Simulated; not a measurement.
Base system: Rh in the fcc (Cu type) structure (space group Fm-3m, No. 225; a = 3.8320 Å; relaxed with 0.1 eV smearing). Axes: x, y, z lie along the cube axes.

The values are results of PBE/PAW, no spin-orbit coupling, not measurements.

It is then changed as follows: tensile biaxial strain of 2.50 % in the plane normal to [111], as in epitaxy on a mismatched substrate; the out-of-plane cell vector and the atoms relax.

### Question
Estimate the effect on the out-of-plane strain.

### Answer
The out-of-plane strain comes out as -1.31 %.

### Question
What happens to the energy relative to the base?

### Answer
The energy grows by 28 meV/atom.

No phonon test of stability was made. The final runs are not spin-polarised. Rh lies near a magnetic instability that expansion can trigger; it was not tested.
